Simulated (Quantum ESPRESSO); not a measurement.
Input and output of a self-consistent single point for Rb2Te (Fm-3m, 3 atoms in the cell) (Quantum ESPRESSO).

Level of theory: PBEsol, GBRV 1.5 ultrasoft (PBESOL) pseudopotentials (plane waves; Quantum ESPRESSO).

```xyz
3
Lattice="-4.2811 0.0000 4.2811 0.0000 4.2811 4.2811 -4.2811 4.2811 0.0000" Properties=species:S:1:pos:R:3 pbc="T T T"
Rb    -2.1406     2.1406     2.1406
Rb    -6.4217     6.4217     6.4217
Te     0.0000     0.0000     0.0000
```

Reference input (self-consistent single point, DFT, LDA (PZ), plane waves, GBRV 1.5 ultrasoft (LDA) pseudopotentials): ecutwfc = 40 Ry; ecutrho = 200 Ry; occupations = smearing; smearing = fermi-dirac; degauss = 0.00147 Ry; potentials = {Rb: rb_lda_v1.uspp.F.UPF, Te: te_lda_v1.uspp.F.UPF}; K_POINTS = automatic 6 6 6 0 0 0; conv_thr = 1e-08 Ry; mixing_beta = 0.5. This run's input differs from it in these lines:

```diff
@@ -25,4 +25,4 @@
 ATOMIC_SPECIES
-Rb    85.4678  rb_lda_v1.uspp.F.UPF
-Te   127.6000  te_lda_v1.uspp.F.UPF
+Rb    85.4678  rb_pbesol_v1.uspp.F.UPF
+Te   127.6000  te_pbesol_v1.uspp.F.UPF
 ATOMIC_POSITIONS angstrom
```

Output, abridged:

```
     Self-consistent Calculation

     iteration #  1     ecut=    40.00 Ry     beta= 0.50

---- Real-time Memory Report at c_bands before calling an iterative solver
           208 MiB given to the printing process from OS
            55 MiB allocation reported by mallinfo(arena+hblkhd)
------------------

     negative rho (up, down):  1.346E-01 0.000E+00

     total energy              =    -132.82225322 Ry
     estimated scf accuracy    <       0.32899184 Ry

     iteration #  2     ecut=    40.00 Ry     beta= 0.50

---- Real-time Memory Report at c_bands before calling an iterative solver
   [... lines left out ...]
           249 MiB given to the printing process from OS
            85 MiB allocation reported by mallinfo(arena+hblkhd)
------------------

     negative rho (up, down):  1.350E-01 0.000E+00

     total energy              =    -132.89177524 Ry
     estimated scf accuracy    <       0.00000002 Ry

     iteration # 10     ecut=    40.00 Ry     beta= 0.50

---- Real-time Memory Report at c_bands before calling an iterative solver
           250 MiB given to the printing process from OS
            86 MiB allocation reported by mallinfo(arena+hblkhd)
------------------

     negative rho (up, down):  1.350E-01 0.000E+00
     End of self-consistent calculation

     the Fermi energy is     3.5273 ev

!    total energy              =    -132.89177525 Ry
     estimated scf accuracy    <          6.1E-11 Ry
     smearing contrib. (-TS)   =      -0.00000000 Ry
     internal energy E=F+TS    =    -132.89177525 Ry

     convergence has been achieved in  10 iterations

     negative rho (up, down):  1.350E-01 0.000E+00

     Forces acting on atoms (cartesian axes, Ry/au):

     atom    1 type  1   force =     0.00000000    0.00000000    0.00000000
   [... zero for the other atoms too ...]

     Total force =     0.000000     Total SCF correction =     0.000000

     negative rho (up, down):  1.350E-01 0.000E+00
          total   stress  (Ry/bohr**3)                   (kbar)     P=       -5.30
  -0.00003602  -0.00000000  -0.00000000           -5.30       -0.00       -0.00
  -0.00000000  -0.00003602   0.00000000           -0.00       -5.30        0.00
  -0.00000000   0.00000000  -0.00003602           -0.00        0.00       -5.30

   JOB DONE.
```

The run converged in 10 iterations. Against the reference run the pressure goes from -1.27 to -0.53 GPa and the gap on the mesh goes from 1.648 to 1.828 eV.

The starting cell comes from a database of computed structures (which also holds hypothetical and non-ambient phases and stackings), without a prior relaxation at this level. Spin-orbit coupling is off.

Cost on one core of a shared machine: roughly 30 s.
